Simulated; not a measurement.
Results of G0W0@PBEsol (unnamed code hard PAW, contour deformation) for B2O3 (Cmc2₁, No. 36; start mp-717; the known high-pressure phase B2O3-II).

The same calculation (at the PBEsol cell, 7.481 Å³/atom) with different numerical settings; throughout: k mesh 2×2×2:

| run | response cutoff (eV) | empty bands | quasiparticle gap on the mesh (eV) | quasiparticle gap at Γ (eV) | rough time |
|---|---|---|---|---|---|
| 1 | 100 | 312 | 11.202 | 11.418 | 70 core-s |
| 2 | 150 | 573 | 11.418 | 11.639 | 3 core-min |
| 3 | 200 | 883 | 11.526 | 11.742 | 10 core-min |
| 4 | 250 | 1234 | 11.583 | 11.797 | 10 core-min |
| 5 | 300 | 1622 | 11.619 | 11.830 | 30 core-min |
| 6 | 400 | 2497 | ? | ? | 60 core-min |

Question: Complete the blanks.

Answer: 
- 6, quasiparticle gap on the mesh (eV): 11.653
- 6, quasiparticle gap at Γ (eV): 11.862

In the column quasiparticle gap on the mesh (eV) the first row differs from the last by -0.451 and the next to last by -0.034.

The last row is no converged limit: other settings stay fixed.

A start named mp-… is a Materials Project structure.
